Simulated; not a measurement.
Start of a relaxation of In(P,As,Sb) alloy cell In16As5P5Sb6 (zinc blende start), prepared with a machine-learned potential:

```
CELL_PARAMETERS angstrom
     -6.27520     6.27898     6.28019
      6.27622    -6.27653     6.27876
      6.27607     6.27739    -6.27774
ATOMIC_POSITIONS crystal
  In 0.00933 0.23591 0.73565
  In 0.97905 0.47755 0.48768
  In 0.01140 0.74690 0.23716
  In 0.22555 0.99872 0.73759
  In 0.99594 0.99292 0.99336
  In 0.22500 0.23787 0.48276
  In 0.23448 0.48327 0.23607
  In 0.52167 0.77563 0.77574
  In 0.24105 0.75415 0.01489
  In 0.48729 0.00163 0.48543
  In 0.50545 0.25919 0.27536
  In 0.77600 0.52292 0.75194
  In 0.48649 0.50309 0.00281
  In 0.77582 0.75142 0.52282
  In 0.76025 0.02143 0.25224
  In 0.76686 0.24269 0.01291
  As 0.23362 0.49492 0.99213
  Sb 0.23774 0.74255 0.74735
  As 0.24117 0.99937 0.49390
  Sb 0.50050 0.24348 0.00518
  As 0.23978 0.23779 0.24062
  Sb 0.49971 0.49303 0.73945
  Sb 0.50248 0.74590 0.49522
  P  0.76769 0.00557 0.01169
  As 0.50304 0.00198 0.24428
  Sb 0.75957 0.25492 0.75184
  P  0.75280 0.49866 0.49975
  P  0.00174 0.75879 0.00086
  Sb 0.76225 0.76329 0.25986
  P  0.99812 0.00312 0.75920
  P  0.99718 0.24957 0.49769
  As 0.00098 0.50178 0.25658
```

Method: PBE (plane waves to 420 eV, PAW). Scalar-relativistic, without spin–orbit coupling. Its k-point mesh 3×3×3, Fermi–Dirac width 0.01 eV.

Held fixed: nothing of the cell; free forces relaxed under 0.03 eV/Å.

Problem. What does it relax into, and how much energy is released?

Solution. The energy falls by 0.289 eV, and the end has space group P1.

```
CELL_PARAMETERS angstrom
     -6.27346     6.28867     6.28568
      6.27568    -6.27703     6.27627
      6.27691     6.28048    -6.27405
ATOMIC_POSITIONS crystal
  In 0.00497 0.23809 0.73766
  In 0.98746 0.48336 0.49128
  In 0.00437 0.74387 0.23674
  In 0.23176 0.99767 0.73734
  In 0.00026 0.99645 0.99618
  In 0.22928 0.24066 0.48462
  In 0.23872 0.48491 0.24038
  In 0.51997 0.77363 0.77234
  In 0.24494 0.75311 0.01036
  In 0.48880 0.00232 0.49030
  In 0.50444 0.25905 0.27052
  In 0.77175 0.51825 0.75479
  In 0.48819 0.50236 0.00248
  In 0.76940 0.75030 0.51693
  In 0.75503 0.01487 0.25193
  In 0.76154 0.24478 0.00929
  As 0.23805 0.49503 0.99527
  Sb 0.24503 0.74741 0.74929
  As 0.23922 0.99715 0.48994
  Sb 0.49833 0.24672 0.00354
  As 0.24397 0.24253 0.24512
  Sb 0.50017 0.49936 0.74559
  Sb 0.50214 0.74899 0.49903
  P  0.76466 0.00681 0.01052
  As 0.50030 0.00407 0.24960
  Sb 0.75535 0.25169 0.74978
  P  0.75632 0.50050 0.50422
  P  0.00414 0.75673 0.00061
  Sb 0.75554 0.75569 0.25460
  P  0.99992 0.99959 0.75315
  P  0.99555 0.24677 0.49537
  As 0.00042 0.49728 0.25121
```
